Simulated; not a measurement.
The parent structure is VBiO4 (space group I4_1/a, No. 88; a = 5.1660 Å, c = 11.7795 Å).

(Cell as relaxed with PBE.)

Levels (PAW, earlier PAW set): PBE (420 eV, no spin-orbit coupling); r2SCAN (500 eV, no spin-orbit coupling).

Each level relaxes its own structure.

| base | PBE | r2SCAN |
|---|---|---|
| volume per atom | 13.10 Å³ | 12.70 Å³ |
| lattice parameter a | 5.166 Å | 5.121 Å |
| band gap | 2.26 eV | 2.48 eV |

Modification: cell and atoms relaxed at a pressure of 15 GPa.

```
quantity                 PBE  r2SCAN
-------------------  -------  ------
c/a ratio              2.244     ___
lattice parameter a  5.027 Å     ___
```

**Question.** Given the PBE results, estimate those of r2SCAN.

**Answer.** 
- c/a ratio, r2SCAN: 2.238
- lattice parameter a, r2SCAN: 4.996 Å

PBE's c/a ratio lies 0.006 above r2SCAN's; PBE's lattice parameter a lies 0.0318 Å above r2SCAN's (0.6 %). Neither level is exact; r2SCAN is the comparison here, not a measurement.

Spin-orbit coupling, missing from the scalar runs, can matter with Bi. Load acts through the strain it causes; cell and atoms are relaxed under it. Stability against distortions was not tested. No other phases were tried under pressure. Seeded moments were not kept for the base. The final runs are not spin-polarised.
